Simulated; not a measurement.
**Al2Au: response to strain**

Start from Al2Au (space group Fm-3m, No. 225; a = 6.0032 Å; relaxed with 0.1 eV smearing). Axes: x, y, z lie along the cube axes.

Strains are applied to the cell and any free atomic positions relax.

Calculations: Kohn–Sham DFT with the PBEsol functional, run with PAW and 420 eV plane waves, without spin-orbit coupling.

Candidates:
(a) tensor shear ε_xy = +1.14 %
(b) tensor shear ε_xy = +0.86 %
(c) tensor shear ε_xy = +1.71 %

Notes on the quantities. energy relative to the base: free energy F.

Order them by energy relative to the base, highest first.

(c) tensor shear ε_xy = +1.71 % (+3.5 meV/atom), (a) tensor shear ε_xy = +1.14 % (+1.6 meV/atom), (b) tensor shear ε_xy = +0.86 % (+0.9 meV/atom)

Whether these cells are dynamically stable was not tested.
